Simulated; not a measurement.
# BaZrO3, response to strain

The parent structure is BaZrO3 in the cubic perovskite structure (space group Pm-3m, No. 221).

```yaml
crystal:
  lattice:
    - [4.22721, 0.00000, 0.00000]
    - [0.00000, 4.22721, 0.00000]
    - [0.00000, 0.00000, 4.22721]
  atoms:
    - { symbol: Ba, position: [0.00000, 0.00000, 0.00000] }
    - { symbol: Zr, position: [0.50000, 0.50000, 0.50000] }
    - { symbol: O, position: [0.00000, 0.50000, 0.50000] }
    - { symbol: O, position: [0.50000, 0.50000, 0.00000] }
    - { symbol: O, position: [0.50000, 0.00000, 0.50000] }
```

Cartesian axes are those of the cell as printed.

Strains are applied to the cell and any free atomic positions relax; under biaxial strain the out-of-plane vector relaxes too; under stress the whole cell relaxes.

Calculations: PBE (PAW, no SOC).

Notes on the quantities. pressure: mean of the normal stresses, compression positive; energy relative to the base: free energy F.

```json
[
 {"change": "base", "pressure": "0.00 GPa", "gap character": "indirect, R → Γ", "band gap": "3.18 eV", "smallest direct gap": "3.40 eV", "energy relative to the base": "0 meV/atom"},
 {"change": "biaxial strain +0.44 %, plane normal [001], relaxed out of plane", "pressure": "-0.94 GPa", "gap character": "indirect, A → Γ", "band gap": "3.14 eV", "smallest direct gap": "3.37 eV", "energy relative to the base": "+0.6 meV/atom"},
 {"change": "biaxial strain +3.17 %, plane normal [110], relaxed out of plane", "pressure": "-5.51 GPa", "gap character": "indirect, T → Γ", "band gap": "2.81 eV", "smallest direct gap": "3.01 eV", "energy relative to the base": "+26 meV/atom"},
 {"change": "isotropic strain −4.30 %", "pressure": "26.37 GPa", "gap character": "indirect, R → Γ", "band gap": "3.47 eV", "smallest direct gap": "3.49 eV", "energy relative to the base": "+136 meV/atom"},
 {"change": "isotropic strain −0.80 %", "pressure": "3.80 GPa", "gap character": "indirect, R → Γ", "band gap": "3.24 eV", "smallest direct gap": "3.43 eV", "energy relative to the base": "+4.2 meV/atom"},
 {"change": "isotropic strain +3.52 %", "pressure": "-12.34 GPa", "gap character": "indirect, R → Γ", "band gap": "2.92 eV", "smallest direct gap": "3.22 eV", "energy relative to the base": "+70 meV/atom"},
 {"change": "uniaxial strain ε_zz = −2.08 %", "pressure": "3.41 GPa", "gap character": "indirect, A → Γ", "band gap": "3.16 eV", "smallest direct gap": "3.34 eV", "energy relative to the base": "+6.4 meV/atom"},
 {"change": "uniaxial stress, 2 GPa compression along x", "pressure": "–", "gap character": "indirect, A → Γ", "band gap": "3.16 eV", "smallest direct gap": "3.37 eV", "energy relative to the base": "+0.7 meV/atom"},
 {"change": "tensor shear ε_xz = +0.82 %", "pressure": "0.01 GPa", "gap character": "indirect, T → Γ", "band gap": "3.11 eV", "smallest direct gap": "3.32 eV", "energy relative to the base": "+1.0 meV/atom"}
]
```

Beyond what the load breaks, stability against distortions was not tested. Labels are those of the standard path for the cell's own space group.
